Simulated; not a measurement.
A calculation on cubic perovskite BaLiF₃ returned lattice constant a 3.888 Å, cohesive energy 5.60 eV/atom.

Q: Which level of theory produced these numbers?
A) PBEsol
B) LDA
C) PBE
D) HSE06

A: B, LDA

The others give: PBE 4.036 Å, 4.88 eV/atom; HSE06 3.997 Å, 4.77 eV/atom; PBEsol 3.958 Å, 5.10 eV/atom.

Unless a cell is named, each level is at its own relaxed cell (HSE06 12.77, LDA 11.75, PBE 13.14, PBEsol 12.41 Å³/atom).

Caveats: the relaxation could not lower the start's symmetry, so the cell can be a saddle point above a distorted one (PBE, HSE06, PBEsol, LDA). The program's density-functional and Hartree–Fock values are scalar-relativistic unless marked +SOC, with PAW data made under PBE.
